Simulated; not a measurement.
Start of a relaxation of Al-slab on Ti-slab (a run towards one local minimum of the spacing) (facing atoms over hollows or bridges; layers strained to one cell):

```xyz
8
Lattice="2.8792 0.0000 0.0000 -1.4396 2.4935 0.0000 0.0000 0.0000 34.1130" Properties=species:S:1:pos:R:3 pbc="T T T"
Ti     0.0000     1.6623     9.0000
Ti     1.4396     0.8312    11.3000
Ti     0.0000     1.6623    13.6000
Ti     1.4396     0.8312    15.9000
Al     0.0000     1.6623    18.1500
Al     0.0000     0.0000    20.4709
Al     1.4396     0.8312    22.7919
Al     0.0000     1.6623    25.1128
```

Computed with PBE+D3(BJ) (plane waves to 420 eV, PAW). Spin–orbit coupling is left out; the runs are not spin-polarised. Its k-point mesh 18×18×1, Fermi–Dirac width 0.05 eV. A dipole correction is on.

Held fixed: the whole cell; x and y of atoms 7, 8 are held; free forces relaxed under 0.012 eV/Å.

What does it relax into, and how much energy is released?

The energy falls by 0.055 eV, and the end has space group P3m1, which the start had and the run cannot lower; the largest move of an atom within the cell is 0.217 Å (Al8).

```xyz
8
Lattice="2.8792 0.0000 0.0000 -1.4396 2.4935 0.0000 0.0000 0.0000 34.1130" Properties=species:S:1:pos:R:3 pbc="T T T"
Ti     0.0000     1.6623     9.1691
Ti     1.4396     0.8312    11.3467
Ti     0.0000     1.6623    13.6968
Ti     1.4396     0.8312    15.9605
Al     0.0000     1.6623    18.2010
Al     0.0000     0.0000    20.4249
Al     1.4396     0.8312    22.6311
Al     0.0000     1.6623    24.8956
```
